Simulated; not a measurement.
Consider P in the black-P type structure (space group Cmce, No. 64; a = 3.3022 Å, b = 10.6909 Å, c = 4.4666 Å; layered, stacked along the Cartesian y axis).

Structures relaxed with DFT with r2SCAN+rVV10, PAW potentials and a 500 eV plane-wave cutoff, no spin-orbit coupling, earlier PAW set.

Base:

Simulated powder pattern, Cu Kα, λ = 1.54184 Å (kinematic, ideal powder, no thermal factors, no anomalous dispersion; the 8 strongest lines at most, above 2 %, up to 2θ = 90°):

```
2θ (°)  I/Imax (%)    hkl
------  ----------  -----
16.58           40  (020)
26.00           56  (021)
33.53           36  (040)
34.81          100  (111)
50.04           17  (112)
55.15           36  (151)
56.01           33  (132)
65.03           13  (023)
```

Perturbation: a fraction x = 0.625 of the P sites is given to As, ordered in a cell of 8 atoms (starting symmetry Cm) and fully relaxed.

Starting cell:

```xyz
8
Lattice="-3.4298 0.0000 0.0000 1.7149 -5.5520 0.0000 0.0000 0.0000 9.2784" Properties=species:S:1:pos:R:3 pbc="T T T"
As     0.0000    -4.4517     2.7142
As     0.0000    -4.4517     7.3534
As    -1.7149    -1.1003     1.9250
P     -1.7149    -1.1003     6.5642
P     -1.7149    -4.4517     4.2446
As    -1.7149    -4.4517     8.8838
As     0.0000    -1.1003     0.3946
P      0.0000    -1.1003     5.0338
```

Problem. How do the reflections move or split?

Solution. 
Simulated powder pattern, Cu Kα, λ = 1.54184 Å (kinematic, ideal powder, no thermal factors, no anomalous dispersion; the 8 strongest lines at most, above 2 %, up to 2θ = 90°):

```tsv
2θ (°)	I/Imax (%)	hkl
9.68	58	(001)
16.09	34	(200)
25.29	35	(2 0 -2)
25.36	36	(202)
32.51	75	(400)
33.15	100	(1 1 -2)
33.18	81	(112)
52.93	35	(5 1 -2)
```

The indices refer to each structure's own conventional cell; one index is shown for lines that coincide. The space group is now Cm (No. 8).

Each cell is one ordered arrangement of few atoms, which overstates ordering effects compared with a random alloy. Whether these cells are dynamically stable was not tested.
